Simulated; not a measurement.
A structure of wurtzite GaN, (11-20) cell, strained to SiC (held in plane at the lattice of SiC) off equilibrium:

```xyz
8
Lattice="5.3553 0.0000 0.0000 0.0000 5.0742 0.0000 0.0000 0.0000 3.3041" Properties=species:S:1:pos:R:3 pbc="T T T"
Ga     0.0000     0.0000     0.0000
N      0.0000     1.9079     0.0000
Ga     3.5702     2.5371     0.0000
N      3.5702     4.4450     0.0000
Ga     2.6777     0.0000     1.6521
N      2.6777     1.9079     1.6521
Ga     0.8926     2.5371     1.6521
N      0.8926     4.4450     1.6521
```

Computed with PBE (plane waves to 420 eV, PAW). Spin–orbit coupling is left out. Its k-point mesh 6×6×9, Fermi–Dirac width 0.01 eV.

Q: What forces act on the atoms (eV/Å, in the order given), and what is the pressure?

A: 
| atom | Fx | Fy | Fz |
|---|---|---|---|
| Ga1 | 0.626 | -0.321 | 0.000 |
| N2 | 0.722 | 0.321 | 0.000 |
| Ga3 | -0.626 | -0.321 | 0.000 |
| N4 | -0.722 | 0.321 | 0.000 |
| Ga5 | 0.626 | -0.321 | 0.000 |
| N6 | 0.722 | 0.321 | 0.000 |
| Ga7 | -0.626 | -0.321 | 0.000 |
| N8 | -0.722 | 0.321 | 0.000 |

Pressure: 9.66 GPa.
